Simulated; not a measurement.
**Carrier properties of ZnS (P6_3mc)**

```xyz
8
Lattice="3.7847 0.0000 0.0000 -1.8924 3.2777 0.0000 0.0000 0.0000 12.3926" Properties=species:S:1:pos:R:3 pbc="T T T"
Zn     1.8924     1.0926     9.2953
Zn     0.0000     2.1851     3.0990
Zn     0.0000     0.0000     6.1980
Zn     0.0000     0.0000     0.0017
S      1.8924     1.0926    11.6190
S      0.0000     2.1851     5.4227
S      0.0000     0.0000     8.5164
S      0.0000     0.0000     2.3201
```

Level of theory: PBEsol, rigid bands (plane waves, PAW, scalar-relativistic). How the cell was made: cell and atoms relaxed with PBEsol.

```json
{
  "band_gap": "2.12 eV",
  "electron conductivity mass (300 K, dilute)": "0.185 (x), 0.185 (y), 0.172 (z) mₑ",
  "hole conductivity mass (300 K, dilute)": "0.99 (x), 0.99 (y), 1.29 (z) mₑ",
  "effective density of states N_c (300 K)": "1.8e18 cm⁻³",
  "effective density of states N_v (300 K)": "5.9e19 cm⁻³",
  "density_of_states_mass_electrons": "0.173 mₑ",
  "density_of_states_mass_holes": "1.78 mₑ",
  "Seebeck coefficient, n-type 1e19 cm⁻³, 300 K": "-105 μV/K",
  "Seebeck coefficient, p-type 1e19 cm⁻³, 300 K": "377 μV/K",
  "best p-type power factor at 300 K for τ = 10 fs (best axis; densities from 1e16 to 1e21 cm⁻³ tried, whether or not they can be reached)": "11.9 μW/(cm·K²) at 3e20 cm⁻³"
}
```

Rigid bands; masses and Seebeck coefficients take one relaxation time τ for all states and one kind of carrier; polarons and phonon drag are left out. Spin-orbit coupling is left out; where it splits the top of the valence band, N_v and the p-type Seebeck coefficient come out somewhat high without it.

ZnS (P6_3mc) is not the form stable at room temperature and pressure; it is a metastable, high-pressure, high- or low-temperature or hypothetical form.
